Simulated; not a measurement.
Take CsSnBr3 in the cubic perovskite structure (space group Pm-3m, No. 221) as the base.

```
CsSnBr3
1.0
    5.76450     0.00000     0.00000
    0.00000     5.76450     0.00000
    0.00000     0.00000     5.76450
Cs Sn Br
1 1 3
Direct
  0.00000   0.00000   0.00000
  0.50000   0.50000   0.50000
  0.00000   0.50000   0.50000
  0.50000   0.50000   0.00000
  0.50000   0.00000   0.50000
```

Levels (PAW): PBEsol (420 eV, scalar-relativistic without spin-orbit coupling); HSE06 (420 eV, scalar-relativistic without spin-orbit coupling).

Its gap is 0.22 eV with PBEsol and 0.70 eV with HSE06.

Modification: a negative pressure, −2 GPa.

With PBEsol the gap becomes 0.80 eV.

Problem. If the HSE06 correction stayed the same, what would the HSE06 gap be, and what does the HSE06 run give?

Solution. A rigid correction of +0.48 eV gives 1.28 eV. The HSE06 run gives 1.36 eV, so the correction itself changes by +0.08 eV.

Single points use the geometry relaxed with PBEsol. HSE06 was sampled on its mesh, a few special points and the semilocal edge points, so its gap is an upper bound. Load acts through the strain it causes; cell and atoms are relaxed under it. No phonon test of stability was made. Many cubic perovskites are stable only at high temperature; tilts and polar distortions were not tested. A zero or small gap of CsSnBr3 can be the functional's error rather than a property of the material.
